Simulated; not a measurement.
Start of a relaxation of rock-salt YP (0 0 1) on zinc-blende InP (0 0 1) (film strained to the substrate, started from cuts of the bulks and a machine-learned relaxation), prepared with a machine-learned potential:

```
CELL_PARAMETERS angstrom
      4.21436     0.00000    -0.10944
      0.00000     4.21436     0.15830
     -1.41603     2.44847    27.07974
ATOMIC_POSITIONS crystal
  In 0.98662 0.98054 0.19919
  In 0.40579 0.59840 0.08821
  In 0.10339 0.81312 0.41942
  In 0.54472 0.39759 0.30964
  In 0.60787 0.23832 0.52898
  P  0.94311 0.52975 0.14359
  P  0.46464 0.15429 0.03160
  P  0.07279 0.35745 0.36466
  P  0.51404 0.94186 0.25444
  P  0.16967 0.09353 0.58724
  P  0.62786 0.77573 0.47481
  P  0.04364 0.45175 0.75733
  P  0.48114 0.03022 0.65811
  P  0.14010 0.24866 0.96188
  P  0.59330 0.85660 0.86112
  Y  0.55147 0.95230 0.75911
  Y  0.99757 0.53505 0.65503
  Y  0.63532 0.72868 0.96242
  Y  0.09635 0.35736 0.85965
```

All values below come from PBE (plane waves to 420 eV, PAW). Spin–orbit coupling is left out; the runs are not spin-polarised. Its k-point mesh 7×7×1, Fermi–Dirac width 0.05 eV.

Held fixed: cell quantities a, b, gamma; free forces relaxed under 0.04 eV/Å.

### Question
What does it relax into, and how much energy is released?

### Answer
The energy falls by 0.194 eV, and the end has space group P1.

```
CELL_PARAMETERS angstrom
      4.21309     0.00181    -0.15043
      0.00172     4.21189     0.21414
     -1.66874     2.79201    27.43250
ATOMIC_POSITIONS crystal
  In 0.95827 0.00812 0.19905
  In 0.37847 0.61700 0.08909
  In 0.09819 0.79098 0.41839
  In 0.52636 0.39973 0.30874
  In 0.62626 0.18375 0.52864
  P  0.91488 0.56291 0.14364
  P  0.44679 0.17400 0.03203
  P  0.06075 0.34547 0.36345
  P  0.49210 0.95434 0.25357
  P  0.18939 0.10890 0.58832
  P  0.63269 0.73785 0.47359
  P  0.05355 0.44558 0.75819
  P  0.53204 0.04526 0.65841
  P  0.12768 0.24446 0.96288
  P  0.61200 0.84274 0.86216
  Y  0.54119 0.94430 0.75951
  Y  0.03458 0.54542 0.65574
  Y  0.64121 0.74520 0.96161
  Y  0.11300 0.34519 0.85941
```
